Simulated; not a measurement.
A periodic model of amorphous Sb44Se66: The frame is taken from the quench, at a set temperature of 300 K (mean kinetic temperature of the stretch 290 K), run with the CHGNet potential and a short-range wall. The volume is set by the preparation, not predicted. It is a model cell: composition and starting density were chosen by hand, and all elements were melted together. Levels lie close to the Fermi energy in this frame, and no moments were tried. The stretch lasted under a few ps.

```
Sb2Se3
1.0
   15.05846     0.00000     0.00000
    0.00000    15.05846     0.00000
    0.00000     0.00000    15.05846
Sb Se
44 66
Direct
  0.76129   0.65081   0.30365
  0.82692   0.33539   0.61010
  0.59307   0.49207   0.57661
  0.04392   0.75158   0.01295
  0.44700   0.59044   0.17344
  0.63812   0.07376   0.12588
  0.10966   0.36688   0.70507
  0.64348   0.00467   0.62222
  0.63692   0.47245   0.88825
  0.65239   0.70505   0.73067
  0.33599   0.89270   0.17167
  0.80266   0.69071   0.53357
  0.37351   0.52989   0.74006
  0.39625   0.89174   0.69211
  0.31660   0.07096   0.00416
  0.29463   0.98103   0.45471
  0.84403   0.09458   0.74448
  0.86415   0.36796   0.21939
  0.21938   0.25747   0.55943
  0.84784   0.37332   0.82478
  0.59390   0.06472   0.84610
  0.59110   0.33489   0.07716
  0.17546   0.88458   0.81849
  0.98632   0.95478   0.20141
  0.72566   0.79384   0.09389
  0.60145   0.79678   0.40979
  0.85347   0.99700   0.98833
  0.34166   0.48794   0.44894
  0.11092   0.16818   0.26951
  0.51252   0.75994   0.95622
  0.69862   0.37690   0.40876
  0.81674   0.09807   0.36627
  0.60172   0.12959   0.41000
  0.91457   0.60824   0.70615
  0.02395   0.58674   0.15612
  0.27020   0.42179   0.13663
  0.92317   0.23907   0.04246
  0.15419   0.14583   0.81370
  0.26616   0.68090   0.94114
  0.26036   0.71474   0.34513
  0.97783   0.93478   0.57439
  0.37012   0.31678   0.92534
  0.38489   0.15753   0.24811
  0.07293   0.38847   0.32586
  0.79327   0.52994   0.46165
  0.01699   0.37983   0.11752
  0.15106   0.57603   0.00819
  0.50893   0.59754   0.87167
  0.06913   0.18343   0.65879
  0.80049   0.92499   0.16624
  0.37169   0.85327   0.35057
  0.91563   0.32249   0.37760
  0.30717   0.53163   0.26545
  0.25526   0.28666   0.27856
  0.51415   0.92808   0.54015
  0.50728   0.12686   0.98965
  0.95836   0.50479   0.86094
  0.72843   0.46884   0.68673
  0.32290   0.70601   0.12726
  0.55554   0.84283   0.81418
  0.33211   0.49008   0.96694
  0.69308   0.84115   0.59539
  0.19732   0.54200   0.71001
  0.06130   0.56036   0.32241
  0.86369   0.09234   0.56837
  0.77305   0.14761   0.98973
  0.03313   0.95385   0.36534
  0.38329   0.04870   0.81380
  0.70620   0.19922   0.76740
  0.26173   0.26496   0.75454
  0.02941   0.02297   0.02388
  0.14416   0.13837   0.43757
  0.87017   0.77325   0.39143
  0.17334   0.84195   0.44120
  0.56617   0.66134   0.57632
  0.41802   0.30527   0.10645
  0.67152   0.42078   0.22859
  0.56480   0.70921   0.26217
  0.16057   0.90477   0.99108
  0.50603   0.44569   0.40787
  0.89627   0.89657   0.72821
  0.41388   0.42400   0.60094
  0.66907   0.23010   0.52209
  0.48132   0.12426   0.71160
  0.47814   0.00417   0.21140
  0.95348   0.44632   0.61892
  0.15515   0.40270   0.49325
  0.72589   0.62656   0.87477
  0.99971   0.28396   0.85450
  0.49612   0.36261   0.81846
  0.58728   0.51561   0.06217
  0.92624   0.13416   0.22066
  0.22910   0.92994   0.61650
  0.72219   0.18946   0.22934
  0.05930   0.74052   0.82804
  0.34889   0.65989   0.48622
  0.70543   0.94531   0.38522
  0.23394   0.04728   0.17697
  0.63055   0.92852   0.99581
  0.21519   0.21461   0.98657
  0.54024   0.25187   0.31333
  0.96796   0.72728   0.59829
  0.84735   0.65570   0.15550
  0.07004   0.74932   0.19582
  0.36096   0.15586   0.42904
  0.78974   0.34293   0.98886
  0.84618   0.80451   0.96264
  0.01929   0.99997   0.75923
  0.36415   0.72112   0.74251
  0.36347   0.85238   0.95378
```

Level of theory: PBE, scalar-relativistic without spin-orbit coupling, PAW (unnamed code default set, large-core Se) (plane waves to 420 eV). Sampling: the zone centre alone; Fermi-Dirac width 0.05 eV; no spin polarisation. One k-point is coarse where levels lie close to the Fermi energy, as here: forces can move by some tenths of an eV/Å on a denser mesh.

Q: What static pressure (without the ions' kinetic part) does the frame have on this sampling and cutoff?

A: 5.0 kbar

Q: Give the forces on the atoms.

A: 
```csv
atom,Fx,Fy,Fz
Sb1,0.34,0.09,0.48
Sb2,-0.60,0.03,0.30
Sb3,-0.88,-0.37,-1.10
Sb4,-0.23,-0.10,-0.55
Sb5,0.17,0.51,0.27
Sb6,-0.47,-0.84,-1.03
Sb7,-0.36,0.79,0.46
Sb8,0.31,0.65,0.02
Sb9,-0.21,0.37,0.25
Sb10,-0.24,0.38,0.46
Sb11,0.67,0.18,-0.05
Sb12,0.40,0.81,0.12
Sb13,-1.05,-0.01,-0.15
Sb14,-0.31,-0.27,-0.05
Sb15,-0.28,0.36,0.03
Sb16,-0.43,0.20,0.44
Sb17,-0.22,0.18,0.15
Sb18,-0.45,-0.12,-0.87
Sb19,0.00,-1.05,-0.54
Sb20,0.46,0.23,-0.06
Sb21,0.06,0.32,-0.51
Sb22,0.32,0.88,0.64
Sb23,-0.76,-0.74,-0.22
Sb24,-0.13,-0.10,-0.14
Sb25,-0.03,-0.42,-1.21
Sb26,-0.12,0.39,0.62
Sb27,0.16,-1.03,0.03
Sb28,0.16,0.03,0.38
Sb29,0.96,0.18,0.10
Sb30,0.37,0.29,0.50
Sb31,-0.38,0.06,-0.14
Sb32,-0.21,-0.01,-0.25
Sb33,-0.92,-1.59,0.04
Sb34,-0.83,-1.13,1.34
Sb35,-0.23,-0.03,-0.25
Sb36,-0.41,-0.77,-0.26
Sb37,0.44,0.09,0.07
Sb38,-0.13,0.39,0.49
Sb39,0.36,0.24,-0.25
Sb40,-0.33,0.48,0.47
Sb41,-0.49,0.66,0.36
Sb42,-0.07,0.40,-0.18
Sb43,-0.04,0.30,0.67
Sb44,0.42,-0.34,-0.06
Se45,-0.14,-0.10,-0.58
Se46,0.47,0.18,0.48
Se47,-1.03,-0.07,0.36
Se48,-0.43,0.02,-0.86
Se49,0.47,0.45,-0.79
Se50,0.37,1.50,0.45
Se51,0.83,-0.31,-1.08
Se52,-0.29,-0.30,0.32
Se53,-0.08,-0.40,-0.23
Se54,-0.34,0.41,-0.27
Se55,-1.51,-0.13,-0.32
Se56,0.08,0.56,0.13
Se57,-0.09,0.31,-0.45
Se58,0.54,-0.01,0.74
Se59,0.27,-0.08,-0.33
Se60,0.60,0.05,-0.89
Se61,0.14,-0.34,0.18
Se62,0.98,-0.42,0.42
Se63,0.45,-0.71,0.31
Se64,0.03,0.17,0.47
Se65,0.23,-0.72,0.07
Se66,-0.77,-0.21,0.44
Se67,-0.10,0.02,0.64
Se68,-0.30,-0.57,-0.25
Se69,-0.05,-0.17,-0.09
Se70,0.68,0.57,0.21
Se71,-0.47,0.30,-0.14
Se72,-0.52,-0.37,0.11
Se73,-0.74,-0.77,-0.17
Se74,-0.95,-0.14,0.11
Se75,-0.22,-0.06,-0.29
Se76,-0.14,0.28,0.23
Se77,-0.07,-0.02,-0.11
Se78,0.15,-0.17,-0.42
Se79,0.10,0.06,0.19
Se80,0.55,0.12,-0.45
Se81,0.17,0.44,0.04
Se82,-0.08,0.08,0.58
Se83,0.33,0.42,0.52
Se84,0.31,0.06,0.44
Se85,0.44,-0.38,-0.03
Se86,0.92,0.66,-0.35
Se87,-0.29,0.22,0.19
Se88,0.80,0.34,0.13
Se89,0.43,-0.43,0.35
Se90,0.54,0.24,-0.25
Se91,0.39,-0.95,-0.29
Se92,-0.14,-1.05,-0.27
Se93,0.65,0.02,0.32
Se94,0.40,0.21,0.89
Se95,0.80,0.54,-0.18
Se96,-0.15,-0.12,-0.16
Se97,0.04,0.46,-0.28
Se98,-0.20,0.16,0.26
Se99,0.33,-0.23,0.62
Se100,-0.18,-0.84,0.16
Se101,-0.26,0.49,-0.91
Se102,0.56,0.18,-0.74
Se103,-0.26,-0.37,-0.04
Se104,0.49,0.67,0.24
Se105,0.84,-0.05,-0.20
Se106,-0.25,0.79,0.19
Se107,0.19,-0.36,-0.02
Se108,0.02,-1.07,-0.27
Se109,-0.40,0.09,0.01
Se110,0.01,0.27,0.11
```
(forces in eV/Å)
